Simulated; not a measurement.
rock salt PbS, (001) cell, strained to PbS +3.0% (held in plane at the lattice of PbS strained by +3 %): strain +3.02 and +3.02 % in plane, -0.87 % along the normal after relaxing.

```xyz
4
Lattice="4.3769 0.0000 0.0000 0.0000 4.3769 0.0000 0.0000 0.0000 5.9556" Properties=species:S:1:pos:R:3 pbc="T T T"
Pb     0.0000     0.0000     0.0000
S      2.1884     2.1884     0.0000
Pb     2.1884     2.1884     2.9778
S      0.0000     0.0000     2.9778
```

Values marked by level come from PBE (plane waves to 420 eV, PAW); PBE with spin-orbit coupling (plane waves to 420 eV, PAW); HSE06 (plane waves to 420 eV, PAW); HSE06 with spin-orbit coupling (plane waves to 420 eV, PAW). Geometries and values that name no level are of the first. Values not marked SOC have no spin–orbit coupling. Its k-point mesh 7×7×5, Fermi–Dirac width 0.01 eV. HSE06 ran on meshes of its own (5×5×4, 4×4×3); its edges and gaps are taken over the mesh and over extra points off it, mostly where PBE has its edges.

All levels ran on one geometry.

```tsv
level	mesh	gap (eV)	valence edge over the mean potential (eV)	conduction edge (eV)
PBE	7×7×5	0.61	3.03	3.64
HSE06	5×5×4	1.09	2.70	3.79
PBE+SOC	7×7×5	0.16	3.00	3.16
HSE06+SOC	4×4×3	0.59	2.70	3.28
```
